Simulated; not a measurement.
Thermal properties of fcc (Cu type) Sr at 300 K from quasi-harmonic approximation (plane waves, PAW), for several functionals and conditions. The first row is the reference, at zero pressure. The run noted for some of its cells that some bands missed the eigensolver's tolerance.

```json
[
 {"run": "PBEsol", "q mesh / k mesh": "5×5×5 / 15×15×15", "V (Å³/atom)": "52.92", "α_L (10⁻⁶/K)": "30.4", "bulk modulus B_T (GPa)": "11.3", "γ": "1.28", "C_P (J/mol/K)": "26.5"},
 {"run": "PBEsol, coarser phonon mesh (2×2×2)", "q mesh / k mesh": "2×2×2 / 10×10×10", "V (Å³/atom)": "52.93", "α_L (10⁻⁶/K)": "?", "bulk modulus B_T (GPa)": "?", "γ": "1.28", "C_P (J/mol/K)": "26.5"},
 {"run": "LDA (phonon mesh 4×4×4)", "q mesh / k mesh": "4×4×4 / 12×12×12", "V (Å³/atom)": "49.48", "α_L (10⁻⁶/K)": "23.9", "bulk modulus B_T (GPa)": "13.1", "γ": "1.10", "C_P (J/mol/K)": "26.1"}
]
```

### Question
Fill in the missing entries.

### Answer

- PBEsol, coarser phonon mesh (2×2×2), α_L (10⁻⁶/K): 30.7
- PBEsol, coarser phonon mesh (2×2×2), bulk modulus B_T (GPa): 11.1

No phase change or melting is allowed for: the numbers belong to this structure as given. The runs of Sr (PBEsol) noted for some cells that some bands missed the eigensolver's tolerance; how far this moves their values was not measured.

The PAW data sets were generated under PBE and serve the other functionals too.

The program is a quantum-chemistry and plane-wave code.
